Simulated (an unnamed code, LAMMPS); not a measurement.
Si well of 16 atomic layers along [001] in random Si0.5Ge0.5, interfaces graded over 8 layers

Cell 16.85 × 16.85 × 55.26 Å, Si487Ge233, 720 atoms. Prepared with Tersoff's 1989 multicomponent potential (SiCGe.tersoff) (LAMMPS): minimisation of the atomic positions in this fixed cell, which is under tension with that potential (pressure -3.7 GPa). 

That structure was relaxed on in the same fixed cell with PBE, support functions at accuracy medium on the grid of 370 eV in the unnamed code. Basis: localised support functions (accuracy medium) on a full density matrix. k-points: zone centre alone; occupations: Fermi-Dirac, 0.010 eV; spin polarisation not allowed. Scalar-relativistic, no spin-orbit coupling.

Question: What does DFT change in the classical structure?

Answer: The energy falls by 0.4 meV an atom over 3 steps; atoms move by 0.014 Å root mean square, 0.04 Å at most.
| quantity | classical minimum | after DFT steps |
|---|---|---|
| 4-fold atoms (%) | 100.0 | 100.0 |
| spread of bond angles (°) | 1.2 | 1.4 |
